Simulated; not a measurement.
Take NiCl₂ (space group R-3m, No. 166; ferromagnetic; layered, stacked along the Cartesian z axis) as the base.

```
CELL_PARAMETERS angstrom
      1.72461     0.99571     5.72831
     -1.72461     0.99571     5.72831
      0.00000    -1.99141     5.72831
ATOMIC_POSITIONS crystal
  Ni 0.00000 0.00000 0.00000
  Cl 0.25658 0.25658 0.25658
  Cl 0.74342 0.74342 0.74342
```

The values are results of r2SCAN+rVV10 (PAW, scalar-relativistic without spin-orbit coupling), not measurements.

Base values:

- Smallest direct gap = 2.43 eV
- Pressure = 0.0 GPa

Now apply this change: the cell is scaled by 0.9942 in all directions; the atoms relax in the strained cell.

Question: How does this affect the largest internal atomic displacement, smallest direct gap, mean gap deformation potential ΔEg/Δln V and pressure?

Answer: The largest internal atomic displacement is 0.013 Å; the smallest direct gap shrinks by 0.02 eV to 2.41 eV; the mean gap deformation potential ΔEg/Δln V amounts to +2.1 eV; the pressure (mean of the normal stresses, compression positive) goes from zero to 0.7 GPa.

No phonon test of stability was made. No Hubbard U is applied and the magnetic state is the run's own (NiCl2 ferromagnetic); other magnetic orders, which need larger cells, were not tried and can change the gap. Where the two band edges lie in opposite spin channels, the gap is a spin-flip gap.
